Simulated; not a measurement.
Take a 16-atom supercell of MgTe in the zinc blende structure (space group F-43m, No. 216; a = 6.5088 Å) at its relaxed geometry as the base.

Calculations: unnamed code, PBE, PAW, cutoff 420 eV, no SOC, earlier PAW set.

One neutral defect a cell, atoms relaxed at fixed cell.

One change was made to it. Results:

```tsv
quantity	base	after
largest displacement of a host atom from its site in the perfect cell	–	0.13 Å
pressure	0.0 GPa	0.8 GPa
```

What was done to the base?
A. H interstitial (started 2.82 Å from the nearest host atom), symmetric start
B. Sb on a Te site
C. Mg on a Te site (antisite)
D. Te vacancy

C, Mg on a Te site (antisite). For comparison, the pressure in the other runs: Te vacancy gives -1.3 GPa; H interstitial (started 2.82 Å from the nearest host atom), symmetric start gives 0.1 GPa; Sb on a Te site gives 0.2 GPa.

The magnetic state is the one reached from the starting moments; the real material's order can differ, and small cells can't hold many antiferromagnetic ones. The cell is small, so the values are those of an ordered compound at a high defect concentration; dilute-limit values will differ. The mesh was chosen for an insulator and is coarse for the gapless case. Defects with a symmetric start kept the site's symmetry and may sit on a saddle; the others started slightly shaken. Starting moments died away, wholly or in part, for Mg on a Te site (antisite) and Te vacancy; another magnetic solution may exist.
